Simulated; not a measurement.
Checking a run of the unnamed code on CaBr₂ (Pnnm, 6 atoms in the cell). The aim is a self-consistent single point with DFT, PBEsol, plane waves, default PAW files made with PBE.

Cell that was meant: a = 6.5840 Å, b = 6.8710 Å, c = 4.3420 Å, α = 90.00°, β = 90.00°, γ = 90.00°.

Part of the input:

Unnamed-code input:
```yaml
  pseudopotentials: { kind: paw }
scf:
  occupations: { method: cold, width: 0.1 eV }
  max_iter: 40
  convergence: { dr2_threshold: 1.0e-22 eV }
output:
  forces: true
  eigenvalues: true
```

Output (repeated stretches shortened):

```
WARN dft: RAYON_NUM_THREADS=1 ignored (pool sized by the plan → 1); use --threads N
Pseudopotentials: kind: paw
   [... lines left out ...]
PAW frozen core: Ca, regenerated for the run's functional, and the local potential with it
Initial density: superposition of atomic densities (neutral atoms: chi_scale 0, normalization atom), corrected by the library's trained network
Initial wavefunctions: pseudopotential atomic-orbital guess
Eigensolver: davidson
Functional: x = pbesol(κ = 0.804, μ = 0.12345679012345678), c = pbesol(β = 0.046)
SCF iter   1: F=—  HF=-14545.535301 eV  |F-HF|=—  |Δ(HF+E_count)|=         —  Δρ=2.03e-3  dr2=1.02e-2  ethr=1.77e-3  ⟨swp⟩=9.7  Hψ=2130  notcnv=0
all-band conjugate gradients solve this SCF's bands
preconditioner: auto → Resta (q_TF=auto, 2.157 Å⁻¹)
SCF iter   2: F=—  HF=-14545.534996 eV  |F-HF|=—  |Δ(HF+E_count)|=   3.06e-4  S|Δr|=    0.00e0  Δρ=1.08e-3  dr2=3.04e-3  ethr=2.13e-5  ⟨swp⟩=3.0  Hψ=795  notcnv=0  defer=1
   [... lines left out ...]
SCF iter  16: F=—  HF=-14545.535000 eV  |F-HF|=—  |Δ(HF+E_count)|=  3.64e-12  S|Δr|=    0.00e0  Δρ=1.06e-12  dr2=2.91e-21  ethr=9.19e-19 (applied; sched 1.00e-12)  ⟨swp⟩=1.0  Hψ=343  notcnv=0  defer=17
SCF iter  17: F=—  HF=-14545.535000 eV  |F-HF|=—  |Δ(HF+E_count)|=  9.09e-12  S|Δr|=    0.00e0  Δρ=3.10e-13  dr2=1.75e-22  ethr=9.19e-19 (applied; sched 1.00e-12)  ⟨swp⟩=1.0  Hψ=343  notcnv=0  defer=17
SCF iter  18: F=-14545.535000 eV  HF=-14545.535000 eV  |F-HF|=1.82e-12  |Δ(HF+E_count)|=  5.46e-12  S|Δr|=    0.00e0  Δρ=6.48e-14  dr2=1.70e-23  ethr=1.00e-12  ⟨swp⟩=6.9  Hψ=721  notcnv=0
SCF 1 converged in 18 iterations: F = -14545.535000 eV  dr2 = 1.70e-23
Stability not checked (fill_not_monotonic)
Free energy (F): -14545.535000 eV
Internal energy: -14545.535000 eV  (E = F + TS)
E sigma→0 (E₀):  -14545.535000 eV
Fermi energy:    4.397814 eV
--- Forces (eV/Å), atoms counted from 1 ---
  atom   1  Br     0.05779866     0.07156235     0.00000000
  atom   2  Br    -0.05779866    -0.07156235     0.00000000
  atom   3  Br     0.05779866    -0.07156235     0.00000000
  atom   4  Br    -0.05779866     0.07156235     0.00000000
   [... lines left out ...]
  atom   6  Ca     0.00000000     0.00000000     0.00000000
--- Stress (GPa, compression-positive) ---
       -0.339689       0.000000       0.000000
        0.000000      -0.281749       0.000000
        0.000000       0.000000      -0.603559
  P = ⅓ Tr σ = -0.4083 GPa (-4.083 kbar)
  The stress holds the Pulay correction. Without it, at fixed plane waves, as pw.x and ABINIT print it: P = -0.4187 GPa
```

Task: Is anything amiss in this input, and did it matter?

Result: The results can be used. The input holds a threshold far tighter than needed, beside a limit on iterations, which can do harm: each further decade of the residual costs iterations, and near the noise of double precision and of the grids the loop may never get there. Here it did none. The run converged in 18 iterations, and against the sound input the free energy hardly moves (within 1 meV/atom), the pressure stays at -0.41 GPa, the largest force stays at 0.092 eV/Å and the gap on the mesh stays at 4.446 eV. It cost iterations: the sound input took 6.

The sound input it was made from differs as follows (other fixes are possible):
```diff
-  max_iter: 40
-  convergence: { dr2_threshold: 1.0e-22 eV }
```

With that input, the run converged in 6 iterations: free energy E − TS (on the zero of these files) -14545.5350 eV; top of the valence band (on the code's own zero) 2.10 eV; gap on the k-point mesh 4.45 eV; pressure -0.41 GPa; largest force (vector length) 0.092 eV/Å (DFT, PBEsol, plane waves, default PAW files made with PBE).

On the sound input: the starting cell comes from a database of published, mostly measured structures (it also holds non-ambient and calculated ones), without a prior relaxation at this level. The unnamed code's pressure includes its estimate of the finite-basis (Pulay) stress.
